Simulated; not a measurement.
We look at the surface energy of the Pt(111) slab, the mean of its two faces. Reaction: 15 Pt (fcc) → cell A.

Cell A: a slab of Pt (fcc, Fm-3m) cut along (111), 15 atoms, hexagonal cell of 4.86 Å (20.5 Å²), symmetry P-3m1, 9.2 Å thick under 16 Å of vacuum, in-plane vectors held at the crystal's; planes from bottom to top: Pt3 × 5; all atoms within 0.5 Å of the crystal's sites, so no reconstruction; spin state with PBE: run without spin, k-point mesh 11×11×1.
```yaml
crystal:
  lattice:
    - [4.86447, 0.00000, 0.00000]
    - [2.43224, 4.21276, 0.00000]
    - [0.00000, 0.00000, 25.17254]
  atoms:
    - { symbol: Pt, position: [0.00000, 0.33333, 0.31808] }
    - { symbol: Pt, position: [0.00000, 0.00000, 0.40981] }
    - { symbol: Pt, position: [0.33333, 0.00000, 0.50000] }
    - { symbol: Pt, position: [0.00000, 0.33333, 0.59019] }
    - { symbol: Pt, position: [0.00000, 0.00000, 0.68192] }
    - { symbol: Pt, position: [0.33333, 0.66667, 0.31808] }
    - { symbol: Pt, position: [0.33333, 0.33333, 0.40981] }
    - { symbol: Pt, position: [0.66667, 0.33333, 0.50000] }
    - { symbol: Pt, position: [0.33333, 0.66667, 0.59019] }
    - { symbol: Pt, position: [0.33333, 0.33333, 0.68192] }
    - { symbol: Pt, position: [0.66667, 0.00000, 0.31808] }
    - { symbol: Pt, position: [0.66667, 0.66667, 0.40981] }
    - { symbol: Pt, position: [0.00000, 0.66667, 0.50000] }
    - { symbol: Pt, position: [0.66667, 0.00000, 0.59019] }
    - { symbol: Pt, position: [0.66667, 0.66667, 0.68192] }
```

Reference: Pt (fcc, Fm-3m), 3 atoms in the cell, a perfect crystal on lattice vectors that match the other cells', k-point mesh 11×11×20 on the run's own vectors.

Plane-wave PAW calculations with the program, its PAW set soft_1, cutoff 420 eV, 500 eV for r2SCAN. The structures are at rest with PBE, within the held lattices; other levels are single points on them. Neutral cells; Fermi-Dirac smearing of at most 0.10 eV in the solids, energies taken to zero width. The lattices are those relaxed with PBE, so at other levels the solids can be strained, which adds to the spread. A dispersion term (D3(BJ), or D4 for r2SCAN) was computed beside these levels and is taken off wherever the name lacks it. Static lattices, no vibrational contributions. Cells are local rest points, mostly with their start's symmetry. Spin-orbit coupling is left out. Values are for these cell sizes.

Question: Estimate the value that r2SCAN returns for this input.

Answer: 1.75 J/m², for 15 Pt (fcc) → cell A.

Question: What do the other levels give, and how wide is the spread?

Answer: 
```tsv
Level	value (J/m²)	less r2SCAN
PBE+D3(BJ)	2.41	0.66
r2SCAN+D4	2.05	0.30
```

These three levels span 0.66 J/m², from r2SCAN (1.75) to PBE+D3(BJ) (2.41). PBE without dispersion is not among them and lies lower than all three.
